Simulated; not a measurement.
Worked sum: energy of the reaction between neutral defects in Al (fcc, Fm-3m)

We look at the energy of the reaction between neutral defects in Al (fcc, Fm-3m). Reaction: cell B + cell C → cell A + 64 Al (fcc). The sign is products less reactants.

A: a supercell of 64 sites of Al (fcc, Fm-3m) with one empty Al site amid 12 Al; two times N off the lattice sites (5 Al at 1.95–2.02 Å); the closest two of these centres are 2.3 Å apart, the farthest 4.5 Å; spin state with PBE: run without spin.

B: a supercell of 64 sites of Al (fcc, Fm-3m) with N off the lattice sites (6 Al at 2.07 Å); spin state with PBE: run without spin.

C: a supercell of 64 sites of Al (fcc, Fm-3m) with one empty Al site amid 12 Al; N off the lattice sites (5 Al at 1.95–2.02 Å); the closest two of these centres are 2.3 Å apart; spin state with PBE: run without spin.

Method: PAW, neutral cells at 0 K with nuclei at rest, on structures from PBE. The program runs with its default PAW set. Other levels take these structures. The lattices are those relaxed with PBE, so at other levels the solids can be strained, which adds to the spread. Larger cells are relaxed from a start prepared with the learned potential CHGNet, on a coarser mesh till forces fall under 0.03 eV/Å, which some starts already meet. A dispersion term (D3(BJ), or D4 for r2SCAN) was computed beside these levels and is taken off wherever the name lacks it. Cell A has symmetry I4/mmm within 0.02 Å and got no random move, so less symmetric positions, which may lie lower, weren't tried. Cell B has symmetry Fm-3m within 0.02 Å and got no random move, so less symmetric positions, which may lie lower, weren't tried. Cell C has symmetry I4mm within 0.02 Å and got no random move, so less symmetric positions, which may lie lower, weren't tried.

Total energies of the cells in eV, at zero smearing width. They compare only within one column; the weights balance every element.

| cell | atoms | weight | PBE | RPBE |
|---|---|---|---|---|
| A: Al:2 N_i + V_Al | 65 | +1 | -34631.05890 | -34819.07976 |
| B: Al:N_i | 65 | −1 | -34784.31981 | -34973.79818 |
| C: Al:N_i + V_Al | 64 | −1 | -34246.69262 | -34433.30366 |
| Al (fcc) | 64 | +1 | -34400.48348 | -34588.56729 |

PBE: (-34631.05890) − (-34784.31981) − (-34246.69262) + (-34400.48348) = -0.530 eV.

RPBE: (-34819.07976) − (-34973.79818) − (-34433.30366) + (-34588.56729) = -0.545 eV.

What follows from the PBE value: Per mole of the reaction as written, -0.530 eV × 96.485 = -51.1 kJ.
